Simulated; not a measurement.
The parent structure is CdTe in the zinc blende structure (space group F-43m, No. 216; a = 6.618 Å).

The other end (x = 1) is ZnTe in the zinc blende structure (space group F-43m, No. 216): 29.49 Å³/atom, gap 1.08 eV.

All numbers come from Kohn–Sham DFT with the PBE functional, run with PAW and 420 eV plane waves, no spin-orbit coupling.

Zn replaces a fraction x of Cd; each row is one arrangement (x, atoms in the cell, starting space group or random), fully relaxed.

One change was made to it. Results:

The electron mass goes from 0.053 mₑ (at Γ) to 0.063 mₑ (at Γ); the mean first-shell distances comes out as Cd–Te 2.850 Å (end compound 2.866 Å), Zn–Te 2.694 Å (end compound 2.676 Å); the band gap rises by 0.15 eV to 0.74 eV.

Q: What was done to the base?
(A) x(Zn) = 0.75, 8 atoms, P-43m
(B) x(Zn) = 0.5, 8 atoms, Pmn2_1
(C) x(Zn) = 0.25, 8 atoms, I-42m
(D) x(Zn) = 0.333, 6 atoms, Imm2

A: B, x(Zn) = 0.5, 8 atoms, Pmn2_1. For comparison, the band gap in the other runs: x(Zn) = 0.75, 8 atoms, P-43m gives 0.88 eV; x(Zn) = 0.25, 8 atoms, I-42m gives 0.67 eV; x(Zn) = 0.333, 6 atoms, Imm2 gives 0.67 eV.

Each cell is one ordered arrangement of few atoms, which overstates ordering effects compared with a random alloy. With Te present, leaving out spin-orbit coupling can change the band edges. Masses are band curvatures over ±0.01 Å⁻¹ around the edge. No phonon test of stability was made.
